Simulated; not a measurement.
```xyz
24
Lattice="3.7549 0.0000 0.0000 0.0000 3.7549 0.0000 0.0000 0.0000 32.5520" Properties=species:S:1:pos:R:3 pbc="T T T"
La     0.0000     0.0000     0.0731
N      1.8775     1.8775    -0.2433
La     1.8775     1.8775     2.7726
N      0.0000     0.0000     2.6155
La     0.0000     0.0000     5.3987
N      1.8775     1.8775     5.2636
La     1.8775     1.8775     8.0254
N      0.0000     0.0000     7.9847
La     0.0000     0.0000    10.6256
N      1.8775     1.8775    10.6663
La     1.8775     1.8775    13.2523
N      0.0000     0.0000    13.3873
La     0.0000     0.0000    15.8784
N      1.8775     1.8775    16.0355
La     1.8775     1.8775    18.5778
N      0.0000     0.0000    18.8942
Sc     0.0000     0.0000    21.0340
As     1.8775     1.8775    21.5523
Sc     1.8775     1.8775    24.2564
As     0.0000     0.0000    24.1400
Sc     0.0000     0.0000    26.9466
As     1.8775     1.8775    27.0629
Sc     1.8775     1.8775    30.1690
As     0.0000     0.0000    29.6507
```

All values below come from PBE (plane waves to 420 eV, PAW). Scalar-relativistic, without spin–orbit coupling. Its k-point mesh 10×10×1, Fermi–Dirac width 0.05 eV.

Question: This cell holds two materials in layers. Name them, and give its gap.

Answer: A (001) superlattice of 8 layers of LaN and 4 of ScAs (both in the rock salt type), in-plane lattice that of LaN; the cell holds La8N8Sc4As4.
```
Property                                                                                                                                                                              Result
-----------------------------------------------------------------------  -------------------------------------------------------------------------------------------------------------------
strain of bulk ScAs held on this lattice, in plane and along the normal                                                                                                -3.16 %, then +1.13 %
PBE gap of the superlattice by band count                                                                                          none or nearly none, so that it is metallic at this level
band offsets                                                             not given, since the middle of a layer isn't like its bulk (the averaged potential bends, or planes rumple or pair)
```
